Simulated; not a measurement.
Step 3 of the relaxation of O interstitial started as a split pair with O in bixbyite In2O3, charge +1: positions (Å) and forces (eV/Å). The numbers are results of PBE, PAW (plane waves to 420 eV), not measurements. 2×2×2 Γ-centred k-points, spin-polarised from a moment of 1 μB. The relaxation began from the geometry relaxed at the charge before, with small random moves. Other starts of this defect can end lower.

```
81
Lattice="10.2897 0.0000 0.0000 0.0000 10.2897 0.0000 0.0000 0.0000 10.2897" Properties=species:S:1:pos:R:3:forces:R:3 pbc="T T T"
In    -0.0858     2.6682     4.5856   -0.1059    0.0332   -0.3459
In     0.0166     2.5665     9.9580   -0.1371   -0.1236   -0.1937
In    -0.0028     7.6923     0.3771   -0.0784    0.0366   -0.0241
In     0.0265     7.7258     5.4832   -0.1464   -0.0117    0.0257
In     0.2622    -0.1918     7.9215   -0.1764   -0.0553    0.0853
In     0.3696     5.1750     2.5402   -0.0302    0.0249    0.0813
In     2.6464     0.3058     5.0914    0.1682   -0.0106   -0.0617
In     2.5859     2.5675     2.5509    0.0320   -0.0260    0.1094
In     2.7130     2.5810     7.8663    0.0768   -0.1361   -0.0646
In     2.5935     4.8193     0.0117    0.0257    0.0239   -0.0380
In     2.5885     5.4875     5.1452    0.0068   -0.0686   -0.0209
In     2.5886     7.7069     2.5696    0.0154    0.0051    0.0249
In     2.6141     7.7303     7.6943    0.0709   -0.0513    0.0552
In     2.5952     9.9229     0.0190    0.0311    0.0365   -0.0399
In     4.8215    -0.0172     2.5570    0.0439    0.0294   -0.0071
In     4.8247     5.1597     7.7031    0.0218    0.0075   -0.0481
In     5.1671     2.5704     0.3564    0.0458   -0.0405   -0.0322
In     5.1613     2.5794     5.4921    0.0553   -0.0606   -0.0062
In     5.1677     7.7106     4.7911    0.0936   -0.0206    0.0038
In     5.1521     7.7017     9.9447    0.0672    0.0554   -0.0087
In     5.5097    -0.0124     7.7187    0.1139    0.0052   -0.0156
In     5.4950     5.1448     2.5636    0.0380    0.0515    0.0396
In     7.6898     0.3284     0.0200    0.0680    0.0219   -0.1059
In     7.6917     2.5797     2.5369   -0.0339   -0.0580   -0.0078
In     7.7428     2.5608     7.7163   -0.0218   -0.0682   -0.0017
In     7.7008     4.8115     5.1352   -0.0153    0.0456    0.0344
In     7.7352     5.4778    -0.0104    0.0106    0.0167   -0.0175
In     7.7190     7.7141     2.5690   -0.0029    0.0113    0.0311
In     7.6995     7.6760     7.7142    0.0295    0.0541   -0.0503
In     7.7410     9.9396     5.1411   -0.0503    0.0385    0.0427
In     9.9372    -0.0037     2.5608   -0.0130   -0.0087    0.0062
In     9.9819     5.1436     7.7103   -0.0347    0.0152   -0.0042
O      1.1497     3.5557     1.1923    0.0479    0.0128    0.1226
O      1.1518     6.7489     3.9349    0.0129    0.0061   -0.0035
O      1.1812     8.6254     9.1340    0.0163   -0.1329    0.0046
O      1.2038     1.1353     3.5702    0.0888    0.0717    0.1022
O      1.2497     3.9853     8.7076   -0.0088    0.0703   -0.0242
O      1.2366     6.2997     6.7247   -0.0115    0.0873    0.0482
O      1.2181     9.1531     1.5987    0.0024    0.0159   -0.0026
O      1.5902     1.1658     9.1021    0.0022    0.0112    0.0212
O      1.5922     3.9675     3.9607   -0.0655   -0.0716   -0.0578
O      1.6081     6.3638     1.1354    0.0098   -0.0602   -0.0172
O      1.5923     9.1708     6.3138   -0.0123    0.0582    0.0031
O      3.5627     1.2052     1.1133   -0.0347    0.0637    0.0778
O      3.5680     3.9261     6.2997    0.0425    0.0420    0.0004
O      3.5686     6.3603     9.1410    0.0041   -0.0226    0.0176
O      3.5844     9.0577     3.9964   -0.0232   -0.0362    0.0030
O      3.9501     1.1313     6.7389   -0.0771   -0.0004   -0.1088
O      3.9467     4.0054     1.5899   -0.0610   -0.0247   -0.0215
O      3.9451     6.2705     3.5596   -0.0394    0.0244   -0.0225
O      3.9414     9.1634     8.7061   -0.0162   -0.0700   -0.0312
O      4.0407     1.5794     3.9193   -0.1341   -0.0327    0.0053
O      4.0809     3.5984     9.1087    0.0473    0.0514    0.1206
O      4.0345     6.7353     6.3457   -0.0489    0.0236    0.0116
O      4.0254     8.6894     1.2141   -0.0058   -0.0037    0.0213
O      6.2699     1.5809     9.0671    0.0128    0.0465    0.0107
O      6.2754     3.5574     3.9271   -0.0022    0.0272   -0.0164
O      6.2905     6.7212     1.2068   -0.0036    0.0141   -0.0258
O      6.2875     8.7059     6.3505   -0.0161   -0.0450   -0.0242
O      6.3502     1.1284     1.5783   -0.0158    0.0046   -0.0003
O      6.3797     4.0045     6.7326   -0.0092   -0.0028    0.0002
O      6.3730     6.2606     8.7015   -0.0619   -0.0201    0.0154
O      6.3733     9.1533     3.5563   -0.0506    0.0027   -0.0500
O      6.7753     1.2122     6.2741   -0.1023   -0.0026    0.0534
O      6.7417     3.9368     1.1156   -0.0206   -0.0322   -0.0183
O      6.7377     6.3565     4.0032   -0.0019    0.0288   -0.0131
O      6.7344     9.0585     9.1518   -0.0168   -0.0104    0.0499
O      8.6578     1.2220     3.9475    0.0302    0.0143   -0.0407
O      8.7390     3.9170     9.1278   -0.0444    0.0477   -0.0190
O      8.7154     6.3416     6.2669    0.0557   -0.1121    0.0223
O      8.7020     9.0719     1.1365    0.0233   -0.0180    0.0058
O      9.0567     1.0969     8.7735   -0.0028   -0.0203   -0.0525
O      9.0255     4.0844     3.4759    0.0808   -0.0068   -0.0141
O      9.0831     6.2818     1.5835    0.0330    0.0025   -0.0120
O      9.0705     9.0772     6.7643    0.0645    0.0537   -0.0239
O      9.1595     1.5908     1.2077    0.0360    0.0386    0.1064
O      9.1898     3.5743     6.2972    0.0244   -0.0079    0.0407
O      9.1682     6.7195     9.0760    0.0644   -0.0143    0.0183
O      9.1635     8.7098     3.9434    0.0257    0.0078    0.0169
O      1.4366     1.9535     6.1746   -0.2039    0.0033    0.1444
O      0.1904     1.3439     6.3690    0.1954    0.1435    0.1107
```

The cell's energy here lies 0.048 eV above the relaxed end, reached after 9 steps.
